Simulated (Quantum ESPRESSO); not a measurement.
Input and output of a self-consistent single point for SrC2 (P1, 3 atoms in the cell) (Quantum ESPRESSO).

Level of theory: LDA (PZ), GBRV 1.5 ultrasoft (LDA) pseudopotentials (plane waves; Quantum ESPRESSO).

The change in words: atoms moved at random. Reference geometry:
```
SrC2
1.0
    2.51733     1.45338     2.30666
   -2.51733     1.45338     2.30666
    0.00000    -2.90676     2.30666
Sr C
1 2
Cartesian
  0.00000   0.00000   0.00000
  0.00000   0.00000   4.09354
  0.00000   0.00000   2.82645
```

Reference input (self-consistent single point, DFT, LDA (PZ), plane waves, GBRV 1.5 ultrasoft (LDA) pseudopotentials): ecutwfc = 40 Ry; ecutrho = 200 Ry; occupations = fixed; potentials = {Sr: sr_lda_v1.uspp.F.UPF, C: c_lda_v1.2.uspp.F.UPF}; K_POINTS = automatic 9 9 9 0 0 0; nbnd = 17; conv_thr = 1e-10 Ry. This run's input differs from it in these lines:

```diff
@@ -25,5 +25,5 @@
 ATOMIC_POSITIONS alat
-Sr    0.000000000    0.000000000    0.000000000
-C     0.000000000    0.000000000    1.103146594
-C     0.000000000    0.000000000    0.761684781
+Sr    0.001282140   -0.002481577   -0.008714357
+C     0.005798798    0.006824967    1.089200810
+C    -0.007080259   -0.004343268    0.784343758
 K_POINTS automatic
@@ -31,5 +31,5 @@
 CELL_PARAMETERS angstrom
-   2.517325058     1.453378300     2.306663000
-  -2.517325058     1.453378300     2.306663000
-   0.000000000    -2.906756600     2.306663000
+   2.517325000     1.453378000     2.306663000
+  -2.517325000     1.453378000     2.306663000
+   0.000000000    -2.906757000     2.306663000
```

Output (repeated stretches shortened):

```
     Self-consistent Calculation

     iteration #  1     ecut=    40.00 Ry     beta= 0.70

---- Real-time Memory Report at c_bands before calling an iterative solver
           191 MiB given to the printing process from OS
           158 MiB allocation reported by mallinfo(arena+hblkhd)
------------------

     negative rho (up, down):  6.231E-02 0.000E+00

     total energy              =     -92.75839504 Ry
     estimated scf accuracy    <       1.04490765 Ry

     iteration #  2     ecut=    40.00 Ry     beta= 0.70

---- Real-time Memory Report at c_bands before calling an iterative solver
   [... lines left out ...]
           251 MiB given to the printing process from OS
           175 MiB allocation reported by mallinfo(arena+hblkhd)
------------------

     negative rho (up, down):  6.430E-02 0.000E+00

     total energy              =     -93.15191939 Ry
     estimated scf accuracy    <          4.6E-10 Ry

     iteration # 10     ecut=    40.00 Ry     beta= 0.70

---- Real-time Memory Report at c_bands before calling an iterative solver
           251 MiB given to the printing process from OS
           176 MiB allocation reported by mallinfo(arena+hblkhd)
------------------

     negative rho (up, down):  6.430E-02 0.000E+00
     End of self-consistent calculation

     highest occupied, lowest unoccupied level (ev):     6.3800    8.1793

!    total energy              =     -93.15191939 Ry
     estimated scf accuracy    <          3.6E-11 Ry

     convergence has been achieved in  10 iterations

     negative rho (up, down):  6.430E-02 0.000E+00

     Forces acting on atoms (cartesian axes, Ry/au):

     atom    1 type  1   force =    -0.00001696    0.00041460    0.00351411
     atom    2 type  2   force =     0.01932304    0.01676011    0.56842484
     atom    3 type  2   force =    -0.01930608   -0.01717471   -0.57193895

     Total force =     0.807190     Total SCF correction =     0.000008

     negative rho (up, down):  6.430E-02 0.000E+00
          total   stress  (Ry/bohr**3)                   (kbar)     P=      109.38
  -0.00038765   0.00003565   0.00018043          -57.03        5.24       26.54
   0.00003565  -0.00044020   0.00015723            5.24      -64.76       23.13
   0.00018043   0.00015723   0.00305843           26.54       23.13      449.91

   JOB DONE.
```

The run converged in 10 iterations. Against the reference run the free energy goes up by 278 meV/atom, the pressure goes from -5.71 to 10.94 GPa, the largest force goes from 0.382 to 14.72 eV/Å and the gap on the mesh goes from 1.649 to 1.799 eV.

The starting cell comes from a database of computed structures (which also holds hypothetical and non-ambient phases and stackings), without a prior relaxation at this level. For this run, on top of that: atoms moved at random. The pressure of about 11 GPa comes from the moved atoms, which shorten the C–C bond, and not from a compressed cell: with the atoms in their reference places the same cell is at -5.71 GPa. Forces in this geometry exceed 1 eV/Å.

Cost on one core of a shared machine: roughly 60 s.
